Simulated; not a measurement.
# S on the 1x1 (0001) surface of hexagonal WC (cut with top plane W), one in a 1x1 cell, started at the site 'over C at depth 1.4 Å'

All values below come from PBE (plane waves to 420 eV, PAW).

Set-up: 8 atoms, 8.4 Å thick at the start under the adsorbate (thin: gaps and levels are the slab's own); mesh 12x12x1; 0.1 eV smearing; dipole correction on; 3 atoms held, the rest relaxed; start symmetry kept, larger cells not searched; no spin, no spin-orbit, no U, no dispersion correction. At the end it is bonded to 3 W. In PBE it is, or lies within 0.03 eV of, the lowest of the starts that converged.

```json
{
  "adsorption energy against ⅛ S8(g)": "-57.1 kcal/mol",
  "work_function_of_the_top_face": "4.93 eV",
  "change_of_the_work_function": "0.029 eV",
  "change_of_the_step_from_the_bottom_to_the_top_vacuum_level_against_the_clean_slab": "-0.007 eV",
  "energy_released_by_relaxation": "1.42 eV",
  "height of the binding atom over the mean of the host atoms within 0.3 Å of the top one": "1.672 Å",
  "nearest_host_atoms_of_the_binding_atom": "W at 2.38 Å, C at 3.09 Å, W at 4.81 Å",
  "largest_move_of_a_host_atom": "0.03 Å",
  "cost": "about 40 core-seconds (a rough figure)"
}
```

A negative adsorption energy means that the adsorbate is more stable on the surface than in its reference.
